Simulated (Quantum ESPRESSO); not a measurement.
# Short convergence ladders for a (001) slab of NaF (cut from a parent of space group no. 225; 8 atoms in the cell)

```xyz
8
Lattice="3.2837 0.0000 0.0000 -3.2837 3.2837 0.0000 0.0000 0.0000 20.9658" Properties=species:S:1:pos:R:3 pbc="T T T"
F     -1.6419     1.6419     9.3220
F      0.0000     0.0000     7.0000
F     -1.6419     1.6419    13.9658
F      0.0000     0.0000    11.6438
Na     0.0000     0.0000     9.3220
Na    -1.6419     1.6419     7.0000
Na     0.0000     0.0000    13.9658
Na    -1.6419     1.6419    11.6438
```

Base method: PBE, GBRV 1.5 ultrasoft (PBE) pseudopotentials (plane waves; Quantum ESPRESSO).

Base settings: ecutwfc = 40 Ry; ecutrho = 200 Ry; occupations = smearing; smearing = fermi-dirac; degauss = 0.000734986 Ry; mixing_mode = local-TF; potentials = {F: f_pbe_v1.4.uspp.F.UPF, Na: na_pbe_v1.5.uspp.F.UPF}; K_POINTS = automatic 5 5 1 0 0 0; conv_thr = 1e-10 Ry; mixing_beta = 0.3.

The count of work is k-points × plane waves × bands × iterations; it is no time. 

**The vacuum**

The mesh stays at the base's, so the ladder's end is converged at best in this setting alone.

Only quantities that move along the ladder and can be compared are tabulated.

```csv
vacuum between outermost atoms (Å),free energy less the last step's (meV/atom),largest difference of a force vector from the last step's (eV/Å),gap on the mesh (eV),count of work / last
3.0,-22.56,0.182,5.838,0.14
5.0,-0.78,0.008,5.228,0.18
14.0,-0.02,0.003,5.578,0.40
30.0,0.00,0.000,5.596,1.0
```

Smallest vacuum between outermost atoms (Å) that holds the forces within 0.02 eV/Å of the last step, with all finer ones: 5.0, at 0.18 of the last step's count of work; the step before is off by 0.18 eV/Å.

Smallest vacuum between outermost atoms (Å) that holds the free energy within 5 meV/atom of the last step, with all finer ones: 5.0, at 0.18 of the last step's count of work; the step before is off by 23 meV/atom.

Smallest vacuum between outermost atoms (Å) that holds the gap on the mesh within 0.05 eV of the last step, with all finer ones: 14.0, at 0.40 of the last step's count of work; the step before is off by 0.37 eV.

**The plane-wave cutoff**

Moved along: ecutrho.

The mesh stays at the base's, so the ladder's end is converged at best in this setting alone.

Only quantities that move along the ladder and can be compared are tabulated.

```tsv
ecutwfc	free energy less the last step's (meV/atom)	largest difference of a force vector from the last step's (eV/Å)	gap on the mesh (eV)	count of work / last
20 Ry	4772.36	0.068	5.141	0.14
28 Ry	346.58	0.009	5.451	0.20
40 Ry	4.66	0.001	5.578	0.34
80 Ry	0.00	0.000	5.577	1.0
```

Coarsest ecutwfc that holds the free energy within 2 meV/atom: not settled: the last two steps still differ by 4.7 meV/atom, over half the tolerance, so the ladder does not show it.

Coarsest ecutwfc that holds the forces within 0.02 eV/Å of the last step, with all finer ones: 28 Ry, at 0.20 of the last step's count of work; the step before is off by 0.068 eV/Å.

Coarsest ecutwfc that holds the gap on the mesh within 0.02 eV of the last step, with all finer ones: 40 Ry, at 0.34 of the last step's count of work; the step before is off by 0.13 eV.

On the base run: the starting cell has typed, rounded lattice constants, without a prior relaxation at this level. The slab is cut from that crystal, and its faces are unrelaxed. Its lattice was rescaled by up to half a per cent. Spin polarisation is off, which suits this closed-shell ionic slab; a gap of a slab can lie between surface states.
